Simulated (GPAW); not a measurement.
GPAW run on ZrO₂ (cubic fluorite structure with Zr moved off its site, which lowers the symmetry to I4mm; 3 atoms in the cell): self-consistent single point.

Method of the run: PBE, LCAO dzp, GPAW PAW datasets PBE (gpaw-data 1.0.1) (GPAW 25.7.0).

The change in words: lattice scaled by 0.98; kpts: 4 4 4 → 5 5 5. Reference geometry:
```
CELL_PARAMETERS angstrom
      0.00000     2.55773     2.55773
      2.55773     0.00000     2.55773
      2.55773     2.55773     0.00000
ATOMIC_POSITIONS crystal
  Zr 0.00977 0.00977 0.99023
  O  0.25000 0.25000 0.25000
  O  0.75000 0.75000 0.75000
```

Reference input (self-consistent single point, DFT PBE, LCAO dzp, GPAW PAW datasets PBE (gpaw-data 1.0.1)): mode = lcao; h = 0.18 Å; basis = dzp; xc = PBE; kpts = 4 4 4; mesh shift (steps) = 0 0 0; occupations.name = fermi-dirac; occupations.width = 0.01 eV; convergence.density = 1e-05 e/electron; symmetry.symmorphic = false; symmetry.tolerance = 0.0005; maxiter = 150. This run's input differs from it in these lines:

```diff
@@ -4,8 +4,8 @@
 atoms = Atoms(['Zr', 'O', 'O'],
-              cell=[[0.000000, 2.557725, 2.557725],
-                    [2.557725, 0.000000, 2.557725],
-                    [2.557725, 2.557725, 0.000000]],
-              positions=[[-0.000000, -0.000000, 0.049998],
-                         [1.278863, 1.278863, 1.278863],
-                         [3.836588, 3.836588, 3.836588]],
+              cell=[[0.000000, 2.506570, 2.506570],
+                    [2.506570, 0.000000, 2.506570],
+                    [2.506570, 2.506570, 0.000000]],
+              positions=[[-0.000000, -0.000000, 0.048998],
+                         [1.253285, 1.253285, 1.253285],
+                         [3.759855, 3.759855, 3.759855]],
               pbc=True)
@@ -16,3 +16,3 @@
             xc='PBE',
-            kpts={'size': (4, 4, 4), 'gamma': True},
+            kpts=(5, 5, 5),
             occupations={'name': 'fermi-dirac', 'width': 0.01},
```

Log, with long lists cut:

```
     iter     time        total  log10-change:
                         energy   eigst   dens
iter:   1 --:--:--   -28.653244        c
iter:   2 --:--:--   -27.894390        c -0.97
iter:   3 --:--:--   -25.945327        c -1.02
iter:   4 --:--:--   -26.662948        c -1.43
iter:   5 --:--:--   -25.957100        c -1.22
iter:   6 --:--:--   -25.962051        c -2.38
iter:   7 --:--:--   -25.947177        c -2.25
iter:   8 --:--:--   -25.947164        c -3.51
iter:   9 --:--:--   -25.947182c       c -3.68
iter:  10 --:--:--   -25.947152c       c -3.64
iter:  11 --:--:--   -25.947152c       c -4.81
iter:  12 --:--:--   -25.947152c       c -4.84
iter:  13 --:--:--   -25.947152c       c -4.88
iter:  14 --:--:--   -25.947152c       c -4.93
iter:  15 --:--:--   -25.947152c       c -4.95
iter:  16 --:--:--   -25.947152c       c -5.26c
Converged after 16 iterations.

Dipole moment: (-0.979904, -0.979904, -1.872664) |e|*Ang

Energy contributions relative to reference atoms: (reference = -101975.275837)

Kinetic:        +38.228844
Potential:      -38.991900
External:        +0.000000
XC:             -26.220107
Entropy (-ST):   -0.000000
Local:           +1.036010
SIC:             +0.000000
--------------------------
Free energy:    -25.947152
Extrapolated:   -25.947152

Showing only first 2 kpts
 Kpt  Band  Eigenvalues  Occupancy
  0    10      8.28675    2.00000
  0    11      8.31608    2.00000
  0    12     12.14877    0.00000
  0    13     12.21280    0.00000

  1    10      8.31799    2.00000
  1    11      8.34811    2.00000
  1    12     12.63075    0.00000
  1    13     13.05200    0.00000

Fermi level: 9.57625

Gap: 3.479 eV
Transition (v -> c):
  (s=0, k=6, n=11, [0.40, 0.00, -0.40]) -> (s=0, k=0, n=12, [0.00, 0.00, 0.00])
Direct/indirect transitions are different
Direct gap: 3.833 eV
Transition at: (s=0, k=0, n=11, [0.00, 0.00, 0.00])
Energy (eV): -25.947152

Forces in eV/Ang:
  0 Zr    0.00000   -0.00000   -0.41516
  1 O     0.00000    0.00000    0.22473
  2 O    -0.00000    0.00000    0.22473
```

The run converged in 16 iterations. Against the reference run the free energy rises by 16.0 meV/atom, the largest force goes from 0.226 to 0.415 eV/Å and the gap on the mesh goes from 3.128 to 3.479 eV.

The starting cell has typed, rounded lattice constants, without a prior relaxation at this level. Its lattice was rescaled by up to half a per cent. One atom was moved a little off its site on purpose. For this run, on top of that: lattice scaled by 0.98. Values carry the incompleteness of an atom-centred basis. The gap is not converged in the mesh: the 5 5 5 mesh misses the zone-boundary point (0.5, 0, 0.5), where the reference run has its valence band top. Part of the gap's rise therefore comes from the mesh and not from the compression.

Cost on one core of a shared machine: roughly 8 min.
